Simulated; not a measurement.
Consider TiTe$_{2}$ in the CdI2 type structure (space group P-3m1, No. 164; layered, stacked along the Cartesian z axis).

```yaml
crystal:
  lattice:
    - [3.69732, 0.00000, 0.00000]
    - [-1.84866, 3.20197, 0.00000]
    - [0.00000, 0.00000, 6.38398]
  atoms:
    - { symbol: Ti, position: [0.00000, 0.00000, 0.00000] }
    - { symbol: Te, position: [0.33333, 0.66667, 0.27110] }
    - { symbol: Te, position: [0.66667, 0.33333, 0.72890] }
```

The values are results of PBE-D3(BJ), spin-orbit coupling left out, not measurements.

Base values:

The density is 6.66 g/cm³ and the shortest interatomic distance is 2.748 Å.

It is then changed as follows: the layers are restacked (two layers a cell, second shifted by a/√3 one way, start P-3m1; a/√3 is a third of the long diagonal of a hexagonal layer's cell, and shifts in brackets are in units of the in-plane vectors) and relaxed.

Starting cell:

```xyz
6
Lattice="-1.8487 -3.2020 0.0000 -1.8487 3.2020 0.0000 0.0000 0.0000 -12.7680" Properties=species:S:1:pos:R:3 pbc="T T T"
Te    -1.8487    -1.0673     0.0000
Ti     0.0000     0.0000   -11.0372
Te    -1.8487     1.0673    -9.3065
Te     0.0000     0.0000    -6.3840
Ti    -1.8487     1.0673    -4.6533
Te    -1.8487    -1.0673    -2.9225
```

Problem. What does the calculation give for the energy relative to the base, density and shortest interatomic distance after the change?

Solution. The energy grows by 0.05 eV/atom (rounded to 0.01 eV); the density shrinks by 0.494 g/cm³ (6.66 g/cm³ → 6.16 g/cm³); the shortest interatomic distance grows by 0.003 Å to 2.751 Å.

No phonon test of stability was made. All final runs are without spin polarisation.
